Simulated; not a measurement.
# TiS2 under a change: pressure 60 GPa

Take TiS2 in the CdI2 type structure (space group P-3m1, No. 164; a = 3.410 Å, c = 5.741 Å; layered, stacked along the Cartesian z axis) as the base.

One thing is altered: cell and atoms relaxed at a pressure of 60 GPa.

Computed with an electronic-structure code, r2SCAN+rVV10, PAW, cutoff 500 eV, no spin-orbit coupling. Γ-centred 16×16×8 mesh, Fermi–Dirac width 0.05 eV.

The density increases by 1.89 g/cm³ to 5.11 g/cm³ and the lattice parameter a decreases by 0.454 Å, from 3.410 Å to 2.956 Å. The c/a ratio falls by 0.0552, from 1.684 to 1.628 and the enthalpy H = E + PV relative to the base's energy comes out as +5.42 eV/atom. The band gap becomes zero (base: 0.13 eV).

Load acts through the strain it causes; cell and atoms are relaxed under it. No phonon test of stability was made. No other phases were tried under pressure. The final runs are not spin-polarised. A zero or small gap of TiS2 can be the functional's error rather than a property of the material.
